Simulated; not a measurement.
Step 1 of the relaxation of Pt on the Se site in monolayer 1H WSe2, charge 0: positions (Å) and forces (eV/Å). Computed with PBE, PAW (plane waves to 420 eV). 3×3×1 Γ-centred k-points, no spin polarisation. The relaxation began from host sites, with small random moves.

```
48
Lattice="13.2809 0.0000 0.0000 -6.6404 11.5016 0.0000 0.0000 0.0000 20.0000" Properties=species:S:1:pos:R:3:forces:R:3 pbc="T T T"
W     -0.0370     1.8789     9.9721    0.1261    0.7650    0.3064
Pt     1.6438     0.9047    11.6993    0.1349    0.5615    0.8809
Se     1.6774     0.9510     8.3787   -0.1956    0.1424   -0.9273
W     -1.6633     4.7840     9.9989   -0.3335    0.3729   -0.3890
Se    -0.0284     3.8319    11.6254    0.4635   -0.4448    0.5331
Se     0.0052     3.8366     8.3149   -0.1230   -0.2308   -0.0820
W     -3.3157     7.6735     9.9948   -0.1911   -0.5713   -0.2383
Se    -1.6678     6.7115    11.6742    0.0382   -0.0916    0.0467
Se    -1.6688     6.7084     8.3194    0.0872   -0.0263   -0.0234
W     -5.0378    10.5588     9.9927    1.0082   -1.2524   -0.1705
Se    -3.3365     9.5350    11.6487   -0.0815    0.8593    0.3083
Se    -3.3191     9.5936     8.3222   -0.3063    0.0341   -0.0480
W      3.3647     1.9055     9.9614   -0.4508    0.7433    0.6235
Se     4.9365     0.9991    11.6729    0.2391   -0.6166    0.2042
Se     4.9889     0.9560     8.3203    0.1410   -0.0610   -0.4156
W      1.6576     4.8010     9.9995    0.1825   -0.3327    0.0129
Se     3.3628     3.8759    11.6731   -0.6657   -0.6367    0.0065
Se     3.3134     3.8280     8.3214    0.1659    0.0725   -0.1677
W     -0.0086     7.6703    10.0003    0.1766   -0.0875   -0.1581
Se     1.6625     6.7012    11.6749   -0.1391    0.1384    0.1092
Se     1.6666     6.7151     8.3196   -0.1199   -0.0007    0.0477
W     -1.6525    10.5385     9.9987   -0.3471    0.3810    0.3377
Se    -0.0008     9.5771    11.6735    0.0315    0.0831    0.1267
Se    -0.0011     9.5928     8.3181    0.0475   -0.1117    0.0261
W      6.6317     1.9184    10.0016    0.1101   -0.0188   -0.0147
Se     8.3035     0.9560    11.6701   -0.0781    0.0473    0.0638
Se     8.2960     0.9530     8.3272    0.0429    0.0911   -0.0073
W      4.9858     4.7901    10.0068    0.1319    0.3337   -0.4658
Se     6.6413     3.8392    11.6710    0.0451   -0.0646    0.2151
Se     6.6320     3.8348     8.3187    0.0621   -0.0397    0.0128
W      3.3142     7.6684    10.0067    0.1506    0.0107   -0.1955
Se     4.9839     6.7167    11.6746   -0.0427   -0.0553    0.1176
Se     4.9886     6.7122     8.3236   -0.1071   -0.0406    0.0532
W      1.6663    10.5368    10.0018   -0.1119    0.0101   -0.0453
Se     3.3206     9.5823    11.6869   -0.0225   -0.0151   -0.0802
Se     3.3218     9.5795     8.3146   -0.0017    0.0086    0.1065
W      9.9614     1.9257     9.9983    0.0269   -0.3963   -0.0502
Se    11.6089     0.8998    11.6738    0.1899    0.5215    0.2038
Se    11.6264     0.9515     8.3211   -0.2883    0.0428   -0.4629
W      8.2938     4.7882    10.0043    0.1715   -0.0183   -0.1205
Se     9.9653     3.8262    11.6781   -0.0843    0.1009    0.0640
Se     9.9583     3.8293     8.3144   -0.0262    0.0611    0.0462
W      6.6359     7.6736    10.0050    0.0154   -0.2223   -0.2722
Se     8.2929     6.7113    11.6825    0.1021   -0.0265   -0.0685
Se     8.3011     6.7023     8.3275   -0.0211    0.0971   -0.0024
W      4.9886    10.5416     9.9969   -0.5176   -0.1044   -0.3279
Se     6.5940     9.5881    11.6405    0.4078    0.0534    0.8181
Se     6.6429     9.5792     8.3285   -0.0431   -0.0653   -0.5361
```

The cell's energy here lies 0.36 eV above the relaxed end, reached after 5 steps.
